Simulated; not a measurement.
Step 2 of the relaxation of Ta on the N site in rock-salt TaN, charge 0: positions (Å) and forces (eV/Å). These are PBE, PAW (plane waves to 420 eV) values and carry that method's errors. 4×4×4 shifted k-points, no spin polarisation. The relaxation began from host sites. No random moves were made, so the site's symmetry is held.

```
64
Lattice="8.8344 0.0000 0.0000 0.0000 8.8344 0.0000 0.0000 0.0000 8.8344" Properties=species:S:1:pos:R:3:forces:R:3 pbc="T T T"
Ta     0.0000     0.0000    -0.1950    0.0000    0.0000    0.4981
Ta     0.0000     2.4036     2.2086    0.0000   -0.4981    0.0000
Ta     2.4036     0.0000     2.2086   -0.4981    0.0000    0.0000
Ta     2.2101     2.2101    -0.0015    0.0089    0.0089   -0.0089
Ta     0.0000     0.0000     2.2086    0.0000    0.0000    0.0000
N      0.0000     2.2283    -0.0198    0.0000    0.0675   -0.0675
N      2.2283     0.0000    -0.0198    0.0675    0.0000   -0.0675
N      2.2283     2.2283     2.2086    0.0675    0.0675    0.0000
Ta     0.0000     0.0000     4.6122    0.0000    0.0000   -0.4981
Ta     0.0000     2.2096     6.6258    0.0000    0.3345    0.0000
Ta     2.2096     0.0000     6.6258    0.3345    0.0000    0.0000
Ta     2.2101     2.2101     4.4187    0.0089    0.0089    0.0089
N      0.0000     0.0000     6.6258    0.0000    0.0000    0.0000
N      0.0000     2.2283     4.4369    0.0000    0.0675    0.0675
N      2.2283     0.0000     4.4369    0.0675    0.0000    0.0675
N      2.2088     2.2088     6.6258   -0.0121   -0.0121    0.0000
Ta     0.0000     4.4172    -0.0010    0.0000    0.0000   -0.3345
Ta     0.0000     6.4307     2.2086    0.0000    0.4981    0.0000
Ta     2.2096     4.4172     2.2086    0.3345    0.0000    0.0000
Ta     2.2101     6.6243    -0.0015    0.0089   -0.0089   -0.0089
N      0.0000     4.4172     2.2086    0.0000    0.0000    0.0000
N      0.0000     6.6060    -0.0198    0.0000   -0.0675   -0.0675
N      2.2088     4.4172    -0.0002   -0.0121    0.0000    0.0121
N      2.2283     6.6060     2.2086    0.0675   -0.0675    0.0000
Ta     0.0000     4.4172     4.4182    0.0000    0.0000    0.3345
Ta     0.0000     6.6247     6.6258    0.0000   -0.3345    0.0000
Ta     2.2114     4.4172     6.6258    0.0098    0.0000    0.0000
Ta     2.2101     6.6243     4.4187    0.0089   -0.0089    0.0089
N      0.0000     4.4172     6.6258    0.0000    0.0000    0.0000
N      0.0000     6.6060     4.4369    0.0000   -0.0675    0.0675
N      2.2088     4.4172     4.4174   -0.0121    0.0000   -0.0121
N      2.2088     6.6256     6.6258   -0.0121    0.0121    0.0000
Ta     4.4172     0.0000    -0.0010    0.0000    0.0000   -0.3345
Ta     4.4172     2.2096     2.2086    0.0000    0.3345    0.0000
Ta     6.4307     0.0000     2.2086    0.4981    0.0000    0.0000
Ta     6.6243     2.2101    -0.0015   -0.0089    0.0089   -0.0089
N      4.4172     0.0000     2.2086    0.0000    0.0000    0.0000
N      4.4172     2.2088    -0.0002    0.0000   -0.0121    0.0121
N      6.6060     0.0000    -0.0198   -0.0675    0.0000   -0.0675
N      6.6060     2.2283     2.2086   -0.0675    0.0675    0.0000
Ta     4.4172     0.0000     4.4182    0.0000    0.0000    0.3345
Ta     4.4172     2.2114     6.6258    0.0000    0.0098    0.0000
Ta     6.6247     0.0000     6.6258   -0.3345    0.0000    0.0000
Ta     6.6243     2.2101     4.4187   -0.0089    0.0089    0.0089
N      4.4172     0.0000     6.6258    0.0000    0.0000    0.0000
N      4.4172     2.2088     4.4174    0.0000   -0.0121   -0.0121
N      6.6060     0.0000     4.4369   -0.0675    0.0000    0.0675
N      6.6256     2.2088     6.6258    0.0121   -0.0121    0.0000
Ta     4.4172     4.4172    -0.0028    0.0000    0.0000   -0.0098
Ta     4.4172     6.6247     2.2086    0.0000   -0.3345    0.0000
Ta     6.6247     4.4172     2.2086   -0.3345    0.0000    0.0000
Ta     6.6243     6.6243    -0.0015   -0.0089   -0.0089   -0.0089
N      4.4172     4.4172     2.2086    0.0000    0.0000    0.0000
N      4.4172     6.6256    -0.0002    0.0000    0.0121    0.0121
N      6.6256     4.4172    -0.0002    0.0121    0.0000    0.0121
N      6.6060     6.6060     2.2086   -0.0675   -0.0675    0.0000
Ta     4.4172     4.4172     4.4200    0.0000    0.0000    0.0098
Ta     4.4172     6.6230     6.6258    0.0000   -0.0098    0.0000
Ta     6.6230     4.4172     6.6258   -0.0098    0.0000    0.0000
Ta     6.6243     6.6243     4.4187   -0.0089   -0.0089    0.0089
N      4.4172     4.4172     6.6258    0.0000    0.0000    0.0000
N      4.4172     6.6256     4.4174    0.0000    0.0121   -0.0121
N      6.6256     4.4172     4.4174    0.0121    0.0000   -0.0121
N      6.6256     6.6256     6.6258    0.0121    0.0121    0.0000
```

The cell's energy here lies 0.063 eV above the relaxed end, reached after 5 steps.
